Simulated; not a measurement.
Start of a relaxation of (Y,La)N alloy cell La3YN4 (rock salt start), prepared with a machine-learned potential:

```
CELL_PARAMETERS angstrom
      0.00000     5.20927     5.20927
      5.20796     0.00048     5.20879
      5.20796     5.20879     0.00048
ATOMIC_POSITIONS crystal
  La 0.00000 0.00000 0.00000
  Y  0.00000 0.00000 0.50000
  Y  0.00000 0.50000 0.00000
  La 0.00000 0.50000 0.50000
  La 0.50000 0.00000 0.00000
  La 0.50000 0.00000 0.50000
  La 0.50000 0.50000 0.00000
  La 0.50000 0.50000 0.50000
  N  0.23611 0.25000 0.25000
  N  0.24276 0.25724 0.75724
  N  0.24276 0.75724 0.25724
  N  0.23611 0.75000 0.75000
  N  0.76389 0.25000 0.25000
  N  0.75724 0.24276 0.74276
  N  0.75724 0.74276 0.24276
  N  0.76389 0.75000 0.75000
```

The numbers are results of PBE (plane waves to 420 eV, PAW), not measurements. No spin–orbit coupling. Its k-point mesh 5×5×5, Fermi–Dirac width 0.01 eV.

Held fixed: nothing of the cell; free forces relaxed under 0.03 eV/Å.

### Question
What does it relax into, and how much energy is released?

### Answer
The energy falls by 0.033 eV, and the end has space group Cmmm, which the start had and the run cannot lower.

```
CELL_PARAMETERS angstrom
      0.00000     5.21706     5.21706
      5.21361     0.00336     5.21370
      5.21361     5.21370     0.00336
ATOMIC_POSITIONS crystal
  La 0.00000 0.00000 0.00000
  Y  0.00000 0.00000 0.50000
  Y  0.00000 0.50000 0.00000
  La 0.00000 0.50000 0.50000
  La 0.50000 0.00000 0.00000
  La 0.50000 0.00000 0.50000
  La 0.50000 0.50000 0.00000
  La 0.50000 0.50000 0.50000
  N  0.24108 0.25000 0.25000
  N  0.24424 0.25576 0.75576
  N  0.24424 0.75576 0.25576
  N  0.24108 0.75000 0.75000
  N  0.75892 0.25000 0.25000
  N  0.75576 0.24424 0.74424
  N  0.75576 0.74424 0.24424
  N  0.75892 0.75000 0.75000
```
